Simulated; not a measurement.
Band offset of GaAs/AlAs (0001) on GaAs by the potential line-up, from a (0001) superlattice of 4 layers of GaAs and 12 of AlAs (both in the wurtzite type), in-plane lattice that of GaAs; the cell holds Ga4As16Al12 (GaAs and AlAs held in this type, which need not be the stable form). Offsets are the edge of AlAs less that of GaAs.

Methods: PBE (plane waves to 420 eV, PAW); HSE06 (plane waves to 420 eV, PAW). Geometries and values that name no level are of the first. No spin–orbit coupling; PBE gaps are too small against experiment. Its k-point mesh 9×9×1, Fermi–Dirac width 0.01 eV. HSE06 ran on meshes of its own (6×6×3); its edges and gaps are taken over the mesh and over extra points off it, mostly where PBE has its edges.

```json
[
 {"quantity (eV)": "valence edge over the bulk's mean potential (HSE06)", "GaAs": "1.294", "AlAs": "0.696"},
 {"quantity (eV)": "conduction edge over the same (HSE06)", "GaAs": "2.304", "AlAs": "3.088"}
]
```

In the superlattice the mean electrostatic potential energy in AlAs lies +0.123 eV against that in GaAs (PBE).

### Question
Work out the offsets and the type of alignment.

### Answer
Valence: 0.696 − (1.294) + (+0.123) = -0.47 eV. Conduction: 3.088 − (2.304) + (+0.123) = +0.91 eV. The junction is type I (straddling).
